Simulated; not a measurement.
Defect migration in beta tin: Bi-vacancy pair (Bi on one host Sn site, one Sn site vacant), neutral cell. The step: Bi and the vacancy change places (Bi-vacancy distance between ideal sites 3.08 Å throughout) (strongly reconstructed ends); the atom moves 2.14 Å along (0.00, -0.34, -0.23) of the unit cell; the moving atom starts with neighbours Sn at 3.14, Sn at 3.16, Sn at 3.17, Sn at 3.26, Sn at 3.29, Sn at 3.57 Å and ends with Sn at 3.14, Sn at 3.16, Sn at 3.17, Sn at 3.26, Sn at 3.29, Sn at 3.57 Å. A PBE band (plane-wave PAW, a 2×2×2 k-point mesh shifted by half a step, 48 host sites, 28 SCF runs with any check of the saddle's order, static, no finite-size correction) gives a forward barrier of 0.21 eV. The saddle point's order was not checked. Forms of the defect that were not tried may lie lower.

Single points at the band's start and saddle point can refine it. Rough cost of one point, in units of the band's mean SCF on the same machine:

```tsv
Level	Cost of one point
PBE, a 3×3×3 k-point mesh shifted by half a step	about 3
r2SCAN at 500 eV, a 2×2×2 k-point mesh shifted by half a step	under 2
```

Question: Which of these move the barrier by more than 0.1 eV, and how far does each move it?

Answer: PBE, a 3×3×3 k-point mesh shifted by half a step: +0.07 eV; r2SCAN at 500 eV, a 2×2×2 k-point mesh shifted by half a step: +0.20 eV. Each functional is compared with PBE at the same k-points.

The program is a code for electronic structure.
